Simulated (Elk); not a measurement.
Converging shifted k-point meshes: Au (Fm-3m, 1 atom in the cell)

```
Au
1.0
    0.00000     2.03388     2.03388
    2.03388     0.00000     2.03388
    2.03388     2.03388     0.00000
Au
1
Direct
  0.00000   0.00000   0.00000
```

Method of the run: Elk with PBEsol, all-electron FP-LAPW, Elk's shipped species files, APW+lo basis with extra local orbitals.

Base settings: xctype = 22; rgkmax = 7.5; stype = 3; swidth = 0.00367493 Ha; ngridk = 8 8 8; gmaxvr = 14 1/bohr; nxlo = 2; lorbcnd = true; rmtscf = 0.91; lmaxi = 3.

In this ladder: vkloff = 0.5 0.5 0.5.

Only quantities that move along the ladder and can be compared are tabulated.

The starting cell has typed, rounded lattice constants, without a prior relaxation at this level. Its lattice was rescaled by up to half a per cent. Values depend on the basis (sphere radii, cutoffs, local orbitals), which need not be converged.

```tsv
ngridk	free energy less the last step's (meV/atom)
2 2 2	630.51
3 3 3	26.71
4 4 4	57.98
6 6 6	12.46
8 8 8	0.01
10 10 10	-1.41
12 12 12	0.38
15 15 15	0.34
16 16 16	0.58
20 20 20	0.00
```

Coarsest ngridk that holds the free energy within 5 meV/atom of the last step, with all finer ones: 8 8 8; the step before is off by 12 meV/atom.
